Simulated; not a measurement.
DFT, PBE, plane waves, the program's default PAW files: cubic perovskite SrTiO3, atoms displaced (Sr8Ti8O24), 40 atoms. Basis and mesh were picked for this test and aren't claimed converged.

```
Quantity                                                 Result
------------------------------  -------------------------------
cell                            7.81, 7.81, 7.81 Å; 90, 90, 90°
distance to the nearest atom                     1.87 to 2.71 Å
task                                               single point
k mesh                                                    2×2×2
hamiltonian.xc                                              pbe
kind of files                                               paw
scf.occupations.method                                    fixed
output.forces                                              true
memory maximum (--max-ram)                               200GiB
k-point pools (--kpoint-pools)                                1
eigensolver slots (--slots)                                   1
accuracy                                       medium (default)
basis.precision                                  auto (default)
basis.xc_grid                                       2 (default)
scf.eigensolver.kind                             auto (default)
scf.mixing.algorithm                             auto (default)
scf.mixing.preconditioner                        auto (default)
scf.convergence.dr2_threshold              4.7638e-07 (default)
scf.lower_state_search                          light (default)
k-points after symmetry                                       8
bands at the start                                          200
electrons                                                   320
plane waves at Γ                                           9315
cutoff (eV)                                                 420
FFT grid                                               54×54×54
symmetry operations                                           1
```

Machine: one whole node, AMD EPYC (Zen 5), 96 cores on 1 socket, no SMT, 12 L3 cache groups; 94 cores' worth of CPU time may be used.

Run on 88 threads, it takes 2.7 s from launch to exit:

```bash
OMP_NUM_THREADS=88 DFT_TIMINGS=1 dft run --backend cpu --threads 88 --kpoint-pools 1 --slots 1 --max-ram 200GiB --events-out run.ndjson --runs-dir run.runs --progress --plain run.yaml
```

From its output:

```
precision: basis.precision auto
Crystal: 40 atoms, lattice volume = 476.380 Å³
Basis set: ecut = 420 eV, 9315 PW (Γ), exchange–correlation on 108×108×108 points (8 copies of the dense FFT grid, shifted against one another)
Bands: 200, of which v1, the nominal top of the filled ones, is band 160 counted from 1 (159 counted from 0)
Symmetry: 1 space group operations
k-points: 8
Initial density: superposition of atomic densities (neutral atoms: chi_scale 0, normalization atom), corrected by the library's trained network
Initial wavefunctions: pseudopotential atomic-orbital guess
Eigensolver: davidson (1 slots)
Real-arithmetic eigensolve: used at every k-point from the start
Memory: 4.52 GiB modelled of 181.82 GiB budget (scf loop, 2 %)
Memory: 3.03 GiB modelled of 181.82 GiB budget (cold-start seed, 2 %)
Memory: 3.88 GiB modelled of 181.82 GiB budget (energy derivatives, 2 %)
all-band conjugate gradients solve this SCF's bands
preconditioner: auto → Resta
...
── phase timings ───────────────────────
phase                  total
diag                  1.962s
complement_search     0.189s
density               0.086s
forces                0.068s
potential             0.042s
mixing                0.020s
xc_out                0.002s
energy_assemble       0.001s
energy                0.001s
paw_out               0.001s
fermi                 0.000s
hubbard               0.000s
charged_cell          0.000s
work_function         0.000s
efg                   0.000s
Σ                     2.371s
```

Wall times, medians of two to five repeats, each run alone on the node (launch to exit). Unless noted, each process is bound to its own block of adjacent cores. The build: release build for x86-64 with AVX-512, one process with threads; another build can shift the numbers. Scratch files lie in a memory file system.

Problem. What holds this run back, and which change relieves it on the same cores with the result kept within 1.0 meV/atom in energy, 10 meV/Å in forces (largest component)?

Solution. The largest part is band solves (diag), 73 % of the time from launch to exit. The iterations made 24107 applications of H to a band, on 8 k-points in 1 slot. One change that relieves it (others may too): going from --kpoint-pools 1, --slots 1 to --kpoint-pools auto (default), --slots auto (default), the fastest of the measured ones that keep the result: 2.7 s to 1.2 s (2.2× as fast). The largest move is in band solves (diag): 2.0 s to 0.71 s. The band solves carry the change: the iterations make 24107 against 24107 applications of H to a band, at 0.081 against 0.03 ms of diag time each. What the program resolved moves too: eigensolver slots from 1 to 8. These two results differ by: energy equal as printed, forces (largest component) equal as printed. Others tried: --kpoint-pools 1, --slots 4 (1.5 s).

Keys are those of the program.
